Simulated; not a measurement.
Starting structure for a constructed model of the (0001) surface of hcp Ti, (√3x√3)R30° layer of Te, one a cell, on the site that continues the host's stacking (bottom of the slab: a bare face, its two planes held).

```xyz
19
Lattice="4.4080 2.5449 0.0000 -4.4080 2.5449 0.0000 0.0000 0.0000 30.5000" Properties=species:S:1:pos:R:3 pbc="T T T"
Ti     1.4693     0.8483     8.1383
Ti     0.0000     3.3932     8.1383
Ti    -1.4693     0.8483     8.1383
Ti     0.0000     1.6966    10.4641
Ti     2.9386     1.6966    10.4641
Ti    -2.9386     1.6966    10.4641
Ti     1.4693     0.8483    12.7899
Ti     0.0000     3.3932    12.7899
Ti    -1.4693     0.8483    12.7899
Ti     0.0000     1.6966    15.1156
Ti     2.9386     1.6966    15.1156
Ti    -2.9386     1.6966    15.1156
Ti     1.4693     0.8483    17.4414
Ti     0.0000     3.3932    17.4414
Ti    -1.4693     0.8483    17.4414
Ti     0.0000     1.6966    19.7672
Ti     2.9386     1.6966    19.7672
Ti    -2.9386     1.6966    19.7672
Te     1.4693     0.8483    22.3617
```

Method: PBE (plane waves to 420 eV, PAW).

Slab: 19 atoms, 14.2 Å thick at the start; k 9x9x1, smearing 0.1 eV, dipole-corrected; 6 atoms held, the rest relaxed; held to the start's symmetry, so lower structures may exist; no spin, no spin-orbit, no U. Held atoms (counted from 1): 1, 2, 3, 4, 5, 6.

Which atoms move most when this structure relaxes, how far, and what energy is gained?

the energy falls by 0.62 eV. It is one candidate, not shown to be the stable structure of the face. Moves over a fifth of the largest (Å, atoms counted from 1):

```json
[
 {"atom": "Te19", "Δx": "0.00", "Δy": "0.00", "Δz": "-0.42"}
]
```

Path of the relaxation:

| step | E − E_final (eV) | largest force component (eV/Å) |
|---|---|---|
| 1 | 0.622 | 2.496 |
| 2 | 0.143 | 1.361 |
| 3 | 0.017 | 0.347 |
| 4 | 0.004 | 0.105 |
| 5 | 0.000 | 0.022 |
| 6 | 0.000 | 0.018 |
